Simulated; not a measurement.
Ti on monolayer 1H MoS2, one in a 3x3 cell, energies for each (79.0 Å²). Energies are against an atom of hcp Ti, without zero-point or thermal terms; each row is named by its start.

Host crystal: monolayer 1H MoS2, with a band gap (PBE, scalar-relativistic without spin-orbit coupling).

Method: PBE (plane waves to 420 eV, PAW).

Set-up: 28 atoms; mesh 2x2x1; 0.01 eV smearing; dipole correction on; 1 atoms held, the rest relaxed; each run with such symmetry as its start has; spin-polarised, no spin-orbit, no U, no dispersion correction.

A negative adsorption energy means that the adsorbate is more stable on the surface than in its reference. Starts that drift may end in the same place. Heights count from the host atoms within 0.3 Å of the top one.

```
starting site            E_ads (eV)  height (Å)  nearest host atom (Å)   bonded to  change of the vacuum step (eV)  lateral drift (Å)  moment (μB)
-----------------------  ----------  ----------  ---------------------  ----------  ------------------------------  -----------------  -----------
top S                          3.92        2.33                 S 2.33           S                             ___                0.0          4.0
over Mo at depth 1.6 Å         2.75        1.39                 S 2.32    Mo + 3 S                           -1.41                0.0          4.0
hollow S-S-S                    ___         ___                 S 2.20  3 Mo + 3 S                             ___                0.0          0.0
bridge S-S (span 3.2 Å)        2.75        1.39                 S 2.32    Mo + 3 S                           -1.41                0.9          4.0
```

Question: Some entries are withheld; supply them.

Answer: 
- top S, change of the vacuum step (eV): -1.06
- hollow S-S-S, E_ads (eV): 2.65
- hollow S-S-S, height (Å): 1.01
- hollow S-S-S, change of the vacuum step (eV): -1.10
